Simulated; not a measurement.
The parent structure is Be5Pt (space group F-43m, No. 216; a = 5.9399 Å; a cell from a computed database, its experimental status unchecked). Axes: x, y, z lie along the cube axes.

Perturbation: biaxial strain −0.37 %, plane normal [111], relaxed out of plane (Cartesian); in-plane vectors clamped, the third vector and the atoms free.

Levels (PAW): PBEsol (420 eV, spin-orbit coupling left out); r2SCAN (500 eV, spin-orbit coupling left out); HSE06 (420 eV, no spin-orbit coupling).

One geometry, relaxed with PBEsol, under each level:

| level | band gap | lowest conduction level above the VBM at special points | pressure |
|---|---|---|---|
| PBEsol | 0.15 eV | H₀ 0.15 eV; H₂ 0.15 eV; F 0.16 eV; S₀ 0.71 eV | 11.0 kbar |
| r2SCAN | 0.15 eV | H₀ 0.15 eV; H₂ 0.15 eV; F 0.15 eV; S₀ 0.75 eV | 30.2 kbar |
| HSE06 | ? | ? | – |

Problem. Give the withheld HSE06 results.

Solution. 
- HSE06, band gap: 0.35 eV
- HSE06, lowest conduction level above the VBM at special points: H₀ 0.39 eV; H₂ 0.39 eV; F 0.35 eV; Γ 3.09 eV

Single points use the geometry relaxed with PBEsol. Their cutoffs differ, which shifts pressures a little. HSE06 gaps are upper bounds (no full band path). With Pt present, leaving out spin-orbit coupling can change the band edges. Stability against distortions was not tested. k-point labels follow each cell's own Brillouin zone.
